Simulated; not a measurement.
CaCl₂ (P4₂/mnm, No. 136, 6 atoms in the cell; start mp-22904; a measured phase of this formula has another space group)

These are HSE06 (plane waves, PAW) values and carry that method's errors.

Settings: plane-wave cutoff 500 eV, 4×4×6 k mesh (along the axes of the cell as run), gaussian smearing 0.02 eV, scalar-relativistic PAW data made under PBE.

Cell (relaxed with r²SCAN):

CaCl2 has the tetragonal space group P4₂/mnm (No. 136), the rutile structure, Pearson symbol tP6. Lattice parameters: a = b = 6.402 Å, c = 4.167 Å, α = β = γ = 90.00°. Ca on 2a has 6 Cl at 2.743 Å (octahedral). Cl on 4f has 3 Ca at 2.743 Å (trigonal planar). (Neighbours: up to the widest gap in distance over summed covalent radii, below 1.35, at either atom; cation-cation and far metal-metal contacts left out.)

For CaCl₂ (P4₂/mnm, No. 136, 6 atoms in the cell; start mp-22904; a measured phase of this formula has another space group), the band gap is 6.90 eV (on the SCF k mesh).

Note: cell and atoms aren't relaxed at this level (pressure 0.4 GPa).

Static lattice: no zero-point or thermal effects.

A start named mp-… is a Materials Project structure, which need not be a measured phase.
